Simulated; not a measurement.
Consider HfO2 in the fluorite structure (space group Fm-3m, No. 225).

```
HfO2
1.0
    0.00000     2.52188     2.52188
    2.52188     0.00000     2.52188
    2.52188     2.52188     0.00000
Hf O
1 2
Direct
  0.00000   0.00000   0.00000
  0.25000   0.25000   0.25000
  0.75000   0.75000   0.75000
```

Cartesian axes are those of the cell as printed.

Calculations: PBEsol/PAW, spin-orbit coupling left out.

Base values:

The shortest interatomic distance comes out as 2.184 Å.

It is then changed as follows: a pure shear with ε_xy = ε_yx = 0.0114; the atoms relax in the strained cell.

Problem. Estimate the effect on the energy relative to the base.

Solution. The energy increases by 1.2 meV/atom.

Problem. What happens to the stress?

Solution. The stress (xx, yy, zz, yz, xz, xy; compression positive) is (0.07, 0.07, 0.06, 0.00, 0.00, -1.60) GPa.

Problem. How does this affect the shortest interatomic distance?

Solution. The shortest interatomic distance drops by 0.011 Å, from 2.184 Å to 2.173 Å.

No phonon test of stability was made. This is not the structure that HfO2 has at room temperature and ambient pressure.
